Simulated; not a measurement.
**OH on the (0001) surface of wurtzite GaN (2x2 with 3 H on 4 top atoms; a constructed slab, bottom: 3 H on 4 bottom sites), one in a cell of 36 Å², started at the site 'top H'**

Host crystal: wurtzite GaN, with a band gap (PBE, scalar-relativistic without spin-orbit coupling).

These are PBE (plane waves to 420 eV, PAW) values and carry that method's errors.

Slab: 48 atoms, 13.8 Å thick at the start with caps and adatoms under the adsorbate (thin: gaps and levels are the slab's own); k 4x4x1, smearing 0.01 eV, dipole-corrected; 23 atoms held, the rest relaxed; no symmetry held; spin-polarised, ending with about 1.0 μB a cell; orders that need a larger cell were not tried, no spin-orbit, no U, no dispersion correction. At the end it is bonded to Ga. In PBE it is, or lies within 0.03 eV of, the lowest of the starts that converged.

- energy of the end state, in which the adsorbate took H from the surface, giving H2O, against H2O(g) − ½ H2(g): 0.20 eV
- gap of the slab on its k-mesh: 0.12 eV
- highest filled level below the top vacuum level: 3.84 eV
- change of the step from the bottom to the top vacuum level, against the clean slab: -1.26 eV
- energy released by relaxation: 2.63 eV
- magnetic moment of the cell: 1.00 μB
- largest move of a host atom: 2.36 Å
- caution: the clean host was not checked against rearrangement in a larger or rattled cell
- caution: the host itself rearranges in this cell, so the energy holds part of a reconstruction
- note: in the relaxation the adsorbate left its starting site by 2.9 Å

A negative adsorption energy means that the adsorbate is more stable on the surface than in its reference.
